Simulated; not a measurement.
**What uniaxial strain ε_zz = +2.50 % does to SrTe**

The reference is SrTe in the rock salt structure (space group Fm-3m, No. 225; a = 6.6067 Å). Axes: x, y, z lie along the cube axes.

One thing is altered: uniaxial strain ε_zz = +2.50 %, all other strain components held at zero; the atoms relax in the strained cell.

Calculations: plane-wave PAW DFT at the PBEsol level (unnamed code 420 eV), scalar-relativistic without spin-orbit coupling. k-mesh 9×9×9 (Γ-centred); smearing 0.05 eV (Fermi–Dirac).

The space group becomes I4/mmm (No. 139) (base: Fm-3m (No. 225)) and the shortest interatomic distance is still 3.303 Å. The energy increases by 5.4 meV/atom and the pressure (mean of the normal stresses, compression positive) goes from zero to -0.78 GPa. The band gap grows by 0.055 eV, from 1.57 eV to 1.62 eV and the gap character amounts to indirect, Γ → X. The smallest direct gap is still 2.33 eV and the electron mass changes from 1.3 mₑ along k, 0.24 mₑ across (at X) to 1.3 mₑ along x, 0.24 mₑ along y, 0.26 mₑ along z (at X). The valence-band top at Γ (three highest levels, from the VBM) goes from 0.00, 0.00, 0.00 eV to 0.00, 0.00, -0.03 eV and the valley order (the lowest conduction-band minima on the path, energy above the VBM, named in the base's zone) becomes X along [100] 1.62 eV; X along [001] 1.63 eV; Γ 2.68 eV (base: X along ⟨100⟩ 1.57 eV; Γ 2.82 eV). The stress (xx, yy, zz, yz, xz, xy; compression positive) comes out as (-0.25, -0.25, -1.83, 0.00, 0.00, 0.00) GPa.

Spin-orbit coupling, missing from the scalar runs, can matter with Te. Masses are band curvatures over ±0.01 Å⁻¹ around the edge. Along k means along the line from Γ to the band edge. No phonon test of stability was made. Labels are those of the standard path for the cell's own space group.
